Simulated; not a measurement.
The reference is CsSnI$_{3}$ in the cubic perovskite structure (space group Pm-3m, No. 221; a = 6.130 Å).

Now apply this change: Na takes the place of Cs on all its sites, then cell and atoms are relaxed.

Levels (PAW): PBEsol (420 eV, spin-orbit coupling left out); r2SCAN (500 eV, no spin-orbit coupling).

The geometry is relaxed with PBEsol.

* **PBEsol band gap**: zero
* **PBEsol pressure**: 0.0 GPa

With r2SCAN at the same geometry, the band gap becomes 0.12 eV (PBEsol: zero); the pressure goes from zero to 0.8 GPa.

Single points use the geometry relaxed with PBEsol. Their cutoffs differ, which shifts pressures a little. With I present, leaving out spin-orbit coupling can change the band edges. Stability against distortions was not tested. As relaxed here, NaSnI3 is a hypothetical phase, not in the database extracts checked. All final runs are without spin polarisation. Many cubic perovskites are stable only at high temperature; tilts and polar distortions were not tested. The zero or small gap of NaSnI3 and CsSnI3 can change with the level of theory.
